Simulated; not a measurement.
Starting structure for a constructed model of the (111) surface of fcc Al, p(2x2) surface alloy, Mn on one Al site of the top plane (bottom of the slab: a bare face, its two planes held).

```yaml
crystal:
  lattice:
    - [5.71619, 0.00000, 0.00000]
    - [-2.85810, 4.95037, 0.00000]
    - [0.00000, 0.00000, 28.00000]
  atoms:
    - { symbol: Al, position: [0.16667, 0.83333, 0.29116] }
    - { symbol: Al, position: [0.16667, 0.33333, 0.29116] }
    - { symbol: Al, position: [0.66667, 0.83333, 0.29116] }
    - { symbol: Al, position: [0.66667, 0.33333, 0.29116] }
    - { symbol: Al, position: [0.33333, 0.66667, 0.37450] }
    - { symbol: Al, position: [0.33333, 0.16667, 0.37450] }
    - { symbol: Al, position: [0.83333, 0.66667, 0.37450] }
    - { symbol: Al, position: [0.83333, 0.16667, 0.37450] }
    - { symbol: Al, position: [0.50000, 0.50000, 0.45785] }
    - { symbol: Al, position: [0.50000, 0.00000, 0.45785] }
    - { symbol: Al, position: [0.00000, 0.50000, 0.45785] }
    - { symbol: Al, position: [0.00000, 0.00000, 0.45785] }
    - { symbol: Al, position: [0.66667, 0.33333, 0.54119] }
    - { symbol: Al, position: [0.66667, 0.83333, 0.54119] }
    - { symbol: Al, position: [0.16667, 0.33333, 0.54119] }
    - { symbol: Al, position: [0.16667, 0.83333, 0.54119] }
    - { symbol: Al, position: [0.83333, 0.16667, 0.62453] }
    - { symbol: Al, position: [0.83333, 0.66667, 0.62453] }
    - { symbol: Al, position: [0.33333, 0.16667, 0.62453] }
    - { symbol: Al, position: [0.33333, 0.66667, 0.62453] }
    - { symbol: Mn, position: [0.00000, 0.00000, 0.70884] }
    - { symbol: Al, position: [0.00000, 0.50000, 0.70884] }
    - { symbol: Al, position: [0.50000, 0.00000, 0.70884] }
    - { symbol: Al, position: [0.50000, 0.50000, 0.70884] }
```

Level of theory: PBE (plane waves to 420 eV, PAW).

Slab: 24 atoms, 11.7 Å thick at the start; k 8x8x1, smearing 0.1 eV, dipole-corrected; 8 atoms held, the rest relaxed; held to the start's symmetry, so lower structures may exist; spin-polarised, no spin-orbit, no U. Held atoms (counted from 1): 1, 2, 3, 4, 5, 6, 7, 8.

Problem. Which atoms move most when this structure relaxes, how far, and what energy is gained?

Solution. the energy falls by 0.13 eV. The run ends with a moment of 2.8 μB a cell. It is one candidate, not shown to be the stable structure of the face. Moves over a fifth of the largest (Å, atoms counted from 1):

```tsv
atom	Δx	Δy	Δz
Mn21	0.00	0.00	-0.25
```

Path of the relaxation:

| step | E − E_final (eV) | largest force component (eV/Å) |
|---|---|---|
| 1 | 0.127 | 0.758 |
| 2 | 0.006 | 0.189 |
| 3 | 0.000 | 0.046 |
| 4 | 0.000 | 0.002 |
